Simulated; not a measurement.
## Effect of As vacancy on As

Take a 12-atom supercell of As in the A7 type structure (space group R-3m, No. 166; a = 3.7611 Å, c = 10.7335 Å (hexagonal axes); layered) at its relaxed geometry as the base.

Now apply this change: one As atom is removed, atoms relaxed at fixed cell.

All numbers come from an electronic-structure code, r2SCAN+rVV10, PAW, cutoff 500 eV, spin-orbit coupling left out. Settings: 6×6×6 k-points, 0.05 eV Fermi–Dirac smearing.

```json
[
 {"quantity": "pressure", "base": "0.0 GPa", "changed": "-2.8 GPa", "shift": "-2.8 GPa"},
 {"quantity": "energy gained by relaxation", "base": "–", "changed": "0.17 eV", "shift": "–"},
 {"quantity": "mean distance from the defect site to its nearest host atoms", "base": "2.52 Å", "changed": "2.44 Å", "shift": "-0.073 Å"}
]
```

Cost of the whole job for the changed cell (relaxation, final SCF and bands): about 50 core-minutes (a rough figure).

In so small a cell the defect repeats every few ångströms: this is an ordered compound, not a dilute defect. The other atoms started on their host sites. With the atom removed this cell has no symmetry left (P1), so none constrained the relaxation. The defect cell is not spin-polarised.
